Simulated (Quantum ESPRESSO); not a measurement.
Output of a Quantum ESPRESSO run (abridged):

```
     G-vector sticks info
     --------------------
     sticks:   dense  smooth     PW     G-vecs:    dense   smooth      PW
     Sum        1417    1417    421                35749    35749    5601

     bravais-lattice index     =            2
     lattice parameter (alat)  =      11.3948  a.u.
     unit-cell volume          =     369.8833 (a.u.)^3
     number of atoms/cell      =            3
     number of atomic types    =            2
     number of electrons       =        25.00
     number of Kohn-Sham states=           17
     kinetic-energy cutoff     =      80.0000  Ry
     charge density cutoff     =     320.0000  Ry
     scf convergence threshold =      1.0E-09
     mixing beta               =       0.4000
     number of iterations used =            8  plain     mixing
     Exchange-correlation= PBE
                           (   1   4   3   4   0   0   0)

     crystal axes: (cart. coord. in units of alat)
               a(1) = (  -0.500000   0.000000   0.500000 )
               a(2) = (   0.000000   0.500000   0.500000 )
               a(3) = (  -0.500000   0.500000   0.000000 )

     reciprocal axes: (cart. coord. in units 2 pi/alat)
               b(1) = ( -1.000000 -1.000000  1.000000 )
               b(2) = (  1.000000  1.000000  1.000000 )
               b(3) = ( -1.000000  1.000000 -1.000000 )

     ./Al.upf
     Pseudo is Norm-conserving + core correction, Zval =  3.0
     Using radial grid of 1876 points,  6 beta functions with:

     ./Au.upf
     Pseudo is Norm-conserving + core correction, Zval = 19.0
     Using radial grid of 1356 points,  7 beta functions with:

     atomic species   valence    mass     pseudopotential
     Al                3.00    26.98150     Al( 1.00)
     Au               19.00   196.96660     Au( 1.00)

     48 Sym. Ops., with inversion, found

   Cartesian axes

     site n.     atom                  positions (alat units)
         1        Al     tau(   1) = (  -0.2500000   0.2500000   0.2500000  )
         2        Al     tau(   2) = (  -0.7500000   0.7500000   0.7500000  )
         3        Au     tau(   3) = (   0.0000000   0.0000000   0.0000000  )

     number of k points=    47  Gaussian smearing, width (Ry)=  0.0100
                       cart. coord. in units 2pi/alat
        k(    1) = (   0.0000000   0.0000000   0.0000000), wk =   0.0020000
        k(    2) = (  -0.1000000   0.1000000  -0.1000000), wk =   0.0160000
        k(    3) = (  -0.2000000   0.2000000  -0.2000000), wk =   0.0160000
   [... 44 lines left out ...]

     Dense  grid:    35749 G-vectors     FFT dimensions: (  45,  45,  45)

     Initial potential from superposition of free atoms

     starting charge      24.9950, renormalised to      25.0000

     Self-consistent Calculation

     iteration #  1     ecut=    80.00 Ry     beta= 0.40
     Davidson diagonalization with overlap
     ethr =  1.00E-02,  avg # of iterations =  4.2

     total energy              =    -305.65350492 Ry
     estimated scf accuracy    <       0.36930527 Ry

     iteration #  2     ecut=    80.00 Ry     beta= 0.40
     Davidson diagonalization with overlap
     ethr =  1.48E-03,  avg # of iterations =  2.1

     total energy              =    -305.75778633 Ry
     estimated scf accuracy    <       0.06212382 Ry

     iteration #  3     ecut=    80.00 Ry     beta= 0.40
     Davidson diagonalization with overlap
     ethr =  2.48E-04,  avg # of iterations =  2.6

     total energy              =    -305.76522193 Ry
     estimated scf accuracy    <       0.00670974 Ry

   [... 6 blocks of this kind left out ...]

     iteration # 10     ecut=    80.00 Ry     beta= 0.40
     Davidson diagonalization with overlap
     ethr =  2.28E-11,  avg # of iterations =  2.9

     total energy              =    -305.76585691 Ry
     estimated scf accuracy    <          3.1E-09 Ry

     iteration # 11     ecut=    80.00 Ry     beta= 0.40
     Davidson diagonalization with overlap
     ethr =  1.24E-11,  avg # of iterations =  1.3

     End of self-consistent calculation

          k = 0.0000 0.0000 0.0000 (  4477 PWs)   bands (ev):

   -96.2060 -47.5100 -47.5100 -47.5100   0.6044   4.5447   4.5447   4.5447
     5.4921   5.4921  13.1938  14.0058  14.0058  14.0058  14.8995  14.8995
    14.8995

          k =-0.1000 0.1000-0.1000 (  4492 PWs)   bands (ev):

   -96.2060 -47.5101 -47.5101 -47.5101   0.7341   4.5012   4.5774   4.5774
     5.4852   5.4852  12.1274  13.4205  13.4870  13.4870  15.4518  15.4519
    16.0319

   [... 45 blocks of this kind left out ...]

     the Fermi energy is    11.0340 ev

!    total energy              =    -305.76585691 Ry
     estimated scf accuracy    <          2.6E-10 Ry
     smearing contrib. (-TS)   =      -0.00050599 Ry
     internal energy E=F+TS    =    -305.76535092 Ry

     The total energy is F=E-TS. E is the sum of the following terms:
     one-electron contribution =    -172.05031881 Ry
     hartree contribution      =      92.95703393 Ry
     xc contribution           =     -56.40910434 Ry
     ewald contribution        =    -170.26296170 Ry

     convergence has been achieved in  11 iterations

     Forces acting on atoms (cartesian axes, Ry/au):

     atom    1 type  1   force =     0.00000000    0.00000000    0.00000000
   [... zero for the other atoms too ...]

     Total force =     0.000000     Total SCF correction =     0.000000

          total   stress  (Ry/bohr**3)                   (kbar)     P=       15.30
   0.00010398   0.00000000   0.00000000           15.30        0.00        0.00
   0.00000000   0.00010398   0.00000000            0.00       15.30        0.00
  -0.00000000   0.00000000   0.00010398           -0.00        0.00       15.30

   JOB DONE.
```

### Question
Reconstruct the input of this run.

### Answer
Other spellings and defaults could give the same log, and not every line can be read from it. The input that was run (DFT, PBE, plane waves, PseudoDojo standard norm-conserving (PBE) pseudopotentials):

```fortran
&control
  calculation = 'scf'
  prefix = 'run'
  outdir = './tmp'
  pseudo_dir = './'
  tprnfor = .true.
  tstress = .true.
/
&system
  ibrav = 2
  A = 6.0298900000
  nat = 3
  ntyp = 2
  ecutwfc = 80
  occupations = 'smearing'
  smearing = 'gauss'
  degauss = 0.0099958
/
&electrons
  conv_thr = 1.0d-9
  mixing_beta = 0.4
/
ATOMIC_SPECIES
Al    26.9815  Al.upf
Au   196.9666  Au.upf
ATOMIC_POSITIONS crystal
Al    0.2500000000    0.2500000000    0.2500000000
Al    0.7500000000    0.7500000000    0.7500000000
Au    0.0000000000    0.0000000000    0.0000000000
K_POINTS automatic
10 10 10  0 0 0
```

The starting cell comes from a database of computed structures (which also holds hypothetical and non-ambient phases and stackings), without a prior relaxation at this level. Its lattice was rescaled by a random factor within 2.5 % of one.
